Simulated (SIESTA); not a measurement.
**SIESTA run on Ca (Fm-3m, 1 atom in the cell): self-consistent single point**

Method: GGA PBEsol, numerical atomic orbitals TZP, PseudoDojo PBEsol standard norm-conserving potentials (rewritten from UPF to PSML) run with SIESTA.

This input was run:

```
# files in the folder: Ca.psml (PseudoDojo PBEsol standard)
SystemName  Ca
SystemLabel siesta

NumberOfAtoms                1
NumberOfSpecies              1
%block ChemicalSpeciesLabel
  1 20 Ca
%endblock ChemicalSpeciesLabel
LatticeConstant              3.957493 Ang
%block LatticeVectors
     0.000000000    0.707106747    0.707106747
     0.707106747    0.000000000    0.707106747
     0.707106747    0.707106747    0.000000000
%endblock LatticeVectors
AtomicCoordinatesFormat      Ang
%block AtomicCoordinatesAndAtomicSpecies
     0.000000000    0.000000000    0.000000000  1
%endblock AtomicCoordinatesAndAtomicSpecies

XC.functional                GGA
XC.authors                   PBEsol
PAO.BasisSize                TZP
PAO.EnergyShift              0.005 Ry
MeshCutoff                   400 Ry
%block kgrid.MonkhorstPack
   10   0   0  0.0
    0  10   0  0.0
    0   0  10  0.0
%endblock kgrid.MonkhorstPack
OccupationFunction           MP
OccupationMPOrder            0
ElectronicTemperature        1160.45 K

MaxSCFIterations             150
SCF.Mixer.Method             Pulay
SCF.Mixer.Weight             0.1
SCF.Mixer.History            8
SCF.DM.Tolerance             1.0E-04
Diag.ParallelOverK           true
WriteForces                  true
```

Output (repeated stretches shortened):

```
reinit: Reading from file input.fdf

reinit: System Name: Ca
reinit: System Label: siesta

coor:   Atomic-coordinates input format  =     Cartesian coordinates
coor:                                          (in Angstroms)

siesta: Atomic coordinates (Bohr) and species
siesta:      0.00000   0.00000   0.00000  1        1

siesta: System type = bulk

initatomlists: Number of atoms, orbitals, and projectors:      1    10    18

siesta: ******************** Simulation parameters ****************************
redata: Spin configuration                          = none
redata: Time-Reversal Symmetry                      = T
redata: Number of Atomic Species                    =        1
redata: Mesh Cutoff                                 =   400.0000 Ry
redata: Net charge of the system                    =     0.0000 |e|
redata: Min. number of SCF Iter                     =        0
redata: Max. number of SCF Iter                     =      150
redata: SCF convergence failure will abort job
redata: SCF mix quantity                            = Hamiltonian
redata: Mix DM or H after convergence               =   F
redata: Recompute H after scf cycle                 =   F
redata: Mix DM in first SCF step                    =   T
redata: No kicks to SCF
redata: DM Mixing Weight for Kicks                  =     0.5000
redata: Require Harris convergence for SCF          =   F
redata: Harris energy tolerance for SCF             =     0.000100 eV
redata: Require DM convergence for SCF              =   T
redata: DM tolerance for SCF                        =     0.000100
redata: Require EDM convergence for SCF             =   F
redata: EDM tolerance for SCF                       =     0.001000 eV
redata: Require H convergence for SCF               =   T
redata: Hamiltonian tolerance for SCF               =     0.001000 eV
redata: Require (free) Energy convergence for SCF   =   F
redata: (free) Energy tolerance for SCF             =     0.000100 eV
redata: Using DFT-D3 dispersion                     =   F
redata: Using Saved Data (generic)                  =   F
redata: Method of Calculation                       = Diagonalization
redata: Electronic Temperature                      =  1160.4500 K
redata: Number of TDED substeps                     =        3
redata: Dynamics option                             = Single-point calculation
redata: Save all siesta data in one NC              =   F
redata: ***********************************************************************

%block SCF.Mixers
  Pulay
%endblock SCF.Mixers

%block SCF.Mixer.Pulay
  # Mixing method
  method pulay
  variant stable

  # Mixing options
  weight 0.1000
  weight.linear 0.1000
  history 8
%endblock SCF.Mixer.Pulay

DM_history_depth set to one: no extrapolation allowed by default for geometry relaxation
Size of DM history Fstack: 1
Total number of electrons:    10.000000
Total ionic charge:    10.000000

* ProcessorY, Blocksize:    1  11

* Orbital distribution balance (max,min):    10    10

k-point displ. along   1 input, could be:     0.00    0.50
k-point displ. along   2 input, could be:     0.00    0.50
k-point displ. along   3 input, could be:     0.00    0.50
 Kpoints in:          600 . Kpoints trimmed:          560

siesta: k-grid: Number of k-points = 560
siesta: k-points from Monkhorst-Pack grid
siesta: k-cutoff (effective) =    19.787 Ang
siesta: k-point supercell and displacements
siesta: k-grid:    10     0     0      0.000
siesta: k-grid:     0    10     0      0.000
siesta: k-grid:     0     0    10      0.000

diag: Algorithm                                     = D&C
diag: Parallel over k                               =   F
diag: Use parallel 2D distribution                  =   F
diag: Parallel block-size                           = 11
diag: Parallel distribution                         =     1 x     1
diag: Used triangular part                          = Lower
diag: Absolute tolerance                            =  0.100E-15
diag: Orthogonalization factor                      =  0.100E-05
diag: Memory factor                                 =  1.0000

superc: Internal auxiliary supercell:     5 x     5 x     5  =     125
superc: Number of atoms, orbitals, and projectors:    125   1250   2250

                        Single-point calculation

superc: Internal auxiliary supercell:     5 x     5 x     5  =     125
superc: Number of atoms, orbitals, and projectors:    125   1250   2250

outcell: Unit cell vectors (Ang):
        0.000000    2.798370    2.798370
        2.798370    0.000000    2.798370
        2.798370    2.798370    0.000000

outcell: Cell vector modules (Ang)   :    3.957493    3.957493    3.957493
outcell: Cell angles (23,13,12) (deg):     60.0000     60.0000     60.0000
outcell: Cell volume (Ang**3)        :     43.8274
new_DM -- step:     1
Initializing Density Matrix...

Attempting to read DM from file... Failed...
DM filled with atomic data:

InitMesh: MESH = 40 x 40 x 40 = 64000
InitMesh: Mesh cutoff (required, used) =   400.000   423.519 Ry

stepf: Methfessel-Paxton step function
       Using Hermite-Gauss polynomials of order  0

        iscf     Eharris(eV)        E_KS(eV)     FreeEng(eV)     dDmax    Ef(eV) dHmax(eV)
   scf:    1    -1047.738147    -1050.484234    -1050.487854  1.596655 -3.365624  1.830846
   scf:    2    -1050.500230    -1050.492288    -1050.495909  0.026113 -3.372975  1.602086
   scf:    3    -1050.537977    -1050.517587    -1050.521247  0.163422 -3.422468  0.017051
   scf:    4    -1050.517319    -1050.517465    -1050.521133  0.009335 -3.427908  0.108905
   scf:    5    -1050.517687    -1050.517586    -1050.521250  0.010212 -3.425184  0.005272
mix: Pulay -- inversion failed, > SVD [rank/size] 2 / 4
   scf:    6    -1050.517587    -1050.517587    -1050.521250  0.000518 -3.425046  0.000054
mix: Pulay -- inversion failed, > SVD [rank/size] 2 / 5
   scf:    7    -1050.517587    -1050.517587    -1050.521250  0.000008 -3.425045  0.000035

SCF Convergence by DM+H criterion
max |DM_out - DM_in|         :     0.0000080434
max |H_out - H_in|      (eV) :     0.0000352024
SCF cycle converged after 7 iterations

Using DM_out to compute the final energy and forces

siesta: E_KS(eV) =            -1050.5176

siesta: E_KS - E_eggbox =     -1050.5176

siesta: Atomic forces (eV/Ang):
     1    0.000000   -0.000000    0.000000
   Tot    0.000000   -0.000000    0.000000
   Max    0.000000
   Res    0.000000    sqrt( Sum f_i^2 / 3N )
   Max    0.000000    constrained

Stress tensor Voigt[x,y,z,yz,xz,xy] (kbar):      -24.01      -24.01      -24.01       -0.02       -0.02       -0.02
(Free)E + p*V (eV/cell)    -1049.8645
Target enthalpy (eV/cell)    -1050.5213

siesta: Program's energy decomposition (eV):
siesta: Ebs     =      -272.885671
siesta: Eions   =      1650.474677
siesta: Ena     =       345.025136
siesta: Ekin    =       351.203139
siesta: Enl     =        88.496275
siesta: Eso     =         0.000000
siesta: Edftu   =         0.000000
siesta: DEna    =         9.736111
siesta: DUscf   =         0.141275
siesta: DUext   =         0.000000
siesta: Ex      =      -180.007915
siesta: Ec      =       -14.636931
siesta: Exc     =      -194.644846
siesta: Eharris =     -1050.517587
siesta: Etot    =     -1050.517587
siesta: FreeEng =     -1050.521250

siesta: Stress tensor (static) (eV/Ang**3):
siesta:    -0.014985   -0.000010   -0.000010
siesta:    -0.000010   -0.014985   -0.000010
siesta:    -0.000010   -0.000010   -0.014985

siesta: Cell volume =         43.827369 Ang**3

siesta: Pressure (static):
siesta:                Solid            Molecule  Units
siesta:           0.00016321          0.00016321  Ry/Bohr**3
siesta:           0.01498490          0.01498490  eV/Ang**3
siesta:          24.00846227         24.00846227  kBar
```

The run converged in 7 iterations.

The starting cell has typed, rounded lattice constants, without a prior relaxation at this level. Its lattice was rescaled by up to half a per cent. Values carry the incompleteness of an atom-centred basis: the 10 orbitals here are of s and p type only, without the 3d orbitals that matter for bonding in Ca, so the pressure, even its sign, isn't reliable.
